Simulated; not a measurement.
The parent structure is ScBi in the rock salt structure (space group Fm-3m, No. 225; a = 5.9399 Å; a cell from a computed database, its experimental status unchecked; relaxed with 0.1 eV smearing). Axes: x, y, z lie along the cube axes.

Calculations: PBEsol/PAW, no spin-orbit coupling.

Strains are applied to the cell and any free atomic positions relax; under biaxial strain the out-of-plane vector relaxes too.

One change was made to it. Results:

| quantity | base | after |
|---|---|---|
| energy relative to the base (free energy F) | 0 meV/atom | +6.2 meV/atom |
| volume per atom | 26.20 Å³ | 26.68 Å³ |

Problem. Name the change that was made.
(A) tensor shear ε_xz = +0.89 %
(B) isotropic strain +2.22 %
(C) biaxial strain +2.13 %, plane normal [111], relaxed out of plane

Solution. C, biaxial strain +2.13 %, plane normal [111], relaxed out of plane. For comparison, the energy relative to the base in the other runs: tensor shear ε_xz = +0.89 % gives +0.5 meV/atom; isotropic strain +2.22 % gives +22 meV/atom.

Whether these cells are dynamically stable was not tested. The final runs are not spin-polarised.
